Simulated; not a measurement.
**GaP: band gap against strain**

GaP (zinc blende, F-43m, 20.865 Å³/atom at rest, cube axes along x, y and z) under a strain ε along a cube axis (axis z), the other axes held. PBE in a plane-wave DFT program (PAW, default set), 420 eV, 10×10×10 Γ-centred mesh, Fermi-Dirac smearing 0.05 eV; ions are relaxed within the symmetry of each cell. Gaps are the smallest over the k-mesh and a band path, without spin-orbit coupling; in all rows the valence edge lies at Γ and the conduction edge at Γ. Real GaP has an indirect gap, with its conduction edge near X, so these rows follow PBE's direct gap at Γ, not the gap of the real crystal.

Here s stands for strain and Eg for gap.

| strain (%) | gap (eV) |
|---|---|
| 0.00 | 1.579 |
| 0.50 | 1.529 |
| 1.00 | 1.479 |
| 1.50 | 1.429 |
| 3.00 | ? |

Taking a straight line for Eg over the 4 complete rows: Means: s 0.75000, Eg 1.5040. About the means, the sum of products is -0.12500 and the sum of squares of s is 1.2500; the slope is their ratio. Least squares gives Eg = 1.5790 - 0.10000·s. Residuals (row less fit): 0.0000, 0.0000, 0.0000, 0.0000; standard error 0.0000 (degrees of freedom: 2). Over these rows the gap moves by -10 ± 0.03 eV per unit strain.

Task: Predict the withheld Eg at s = 3.00 from the fit, and compare with the calculation.

Result: Eg = 1.5790 - 0.10000 × 3.0 = 1.2790 eV. The calculation gives 1.277 eV, 0.0020 eV below the prediction (0.7 % of the range of Eg in the table). The row lies outside the fitted rows, so this is an extrapolation. The fitted rows scatter only by rounding.

Rows are the converged runs of the series near zero and its far end; series whose fitted rows scatter by over a few per cent of the range, as at a crossing or softening among them, aren't shown in this form. Most that stay on the fit to the last digits aren't either.
